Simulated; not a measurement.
These are PBE (plane waves to 420 eV, PAW) values and carry that method's errors.

Planar average of the electrostatic potential across the slab, in eV from the Fermi level, for a constructed model of the (100) surface of rock-salt TiN, a layer of Mo, one atom over each Ti (bottom of the slab: a bare face, its two planes held):

(z (Å), V (eV)): (3.61, 2.49); (3.89, 2.48); (4.17, 2.48); (4.44, 2.47); (4.72, 2.47); (5.00, 2.45); (5.28, 2.42); (5.56, 2.38); (5.83, 2.30); (6.11, 2.14); (6.39, 1.85); (6.67, 1.26); (6.94, 0.07); (7.22, -2.74); (7.50, -8.57); (7.78, -15.54); (8.06, -18.74); (8.33, -15.95); (8.61, -9.22); (8.89, -3.73); (9.17, -2.30); (9.44, -5.10); (9.72, -11.62); (10.00, -17.69); (10.28, -18.70); (10.56, -13.94); (10.83, -6.96); (11.11, -2.77); (11.39, -2.64); (11.67, -6.68); (11.94, -13.77); (12.22, -18.64); (12.50, -17.72); (12.78, -11.81); (13.06, -5.46); (13.33, -2.56); (13.61, -3.87); (13.89, -9.20); (14.17, -15.97); (14.44, -19.01); (14.72, -16.01); (15.00, -9.10); (15.28, -3.45); (15.56, -1.81); (15.83, -3.99); (16.11, -10.34); (16.39, -16.87); (16.67, -18.60); (16.94, -14.53); (17.22, -7.52); (17.50, -2.24); (17.78, -0.41); (18.06, -2.59); (18.33, -9.71); (18.61, -15.93); (18.89, -16.52); (19.17, -12.56); (19.44, -7.86); (19.72, -3.12); (20.00, 0.83); (20.28, 2.04); (20.56, 0.80); (20.83, -3.93); (21.11, -11.00); (21.39, -16.28); (21.67, -17.13); (21.94, -13.26); (22.22, -6.60); (22.50, -0.91); (22.78, 1.90); (23.06, 3.24); (23.33, 3.93); (23.61, 4.29); (23.89, 4.47); (24.17, 4.56); (24.44, 4.60); (24.72, 4.63); (25.00, 4.64); (25.28, 4.64); (25.56, 4.65); (25.83, 4.65)

Set-up: 13 atoms, 13.9 Å thick at the start with caps and adatoms (thin: gaps and levels are the slab's own); mesh 12x12x1; 0.1 eV smearing; dipole correction on; 4 atoms held, the rest relaxed; start symmetry kept, larger cells not searched; no spin, no spin-orbit, no U. In PBE it lies 2.02 eV a 1x1 cell over the lowest computed structure of the same composition (a layer of Mo, one atom over each N).

Task: The surface cell has an area of 9.02 Å². What dipole along the normal does the step between the two vacuum levels imply?

Result: the top vacuum level lies 2.16 eV above the bottom one; p = −ε₀ A ΔV (ε₀ = 0.005526 e/(V·Å)) gives -0.11 e·Å a cell.
